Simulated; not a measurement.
The parent structure is Te (space group P3_121, No. 152; a = 4.6241 Å, c = 5.9034 Å; made of chains). Axes: x lies along a and z along c of the hexagonal cell.

The values are results of r2SCAN (PAW, no spin-orbit coupling), not measurements.

For the base:

| Item | Result |
|---|---|
| Band gap | 0.55 eV |
| Gap character | indirect, k = (1/4, 3/8, -1/2) in the run's primitive reciprocal basis → H |

Perturbation: tensile biaxial strain of 0.17 % in the plane normal to [001], as in epitaxy on a mismatched substrate; the out-of-plane cell vector and the atoms relax.

Question: Estimate the effect on the band gap.

Answer: The band gap goes up by 0.01 eV (0.55 eV → 0.56 eV).

Question: What happens to the out-of-plane strain?

Answer: The out-of-plane strain amounts to -0.08 %.

Question: Predict the new gap character.

Answer: The gap character does not change: the gap stays indirect, from the same k-point of the mesh as in the base to H.

With Te present, leaving out spin-orbit coupling can change the band edges. Whether these cells are dynamically stable was not tested. No dispersion term is included, though the crystal is made of layers, chains or molecules, so its spacings can come out too wide.
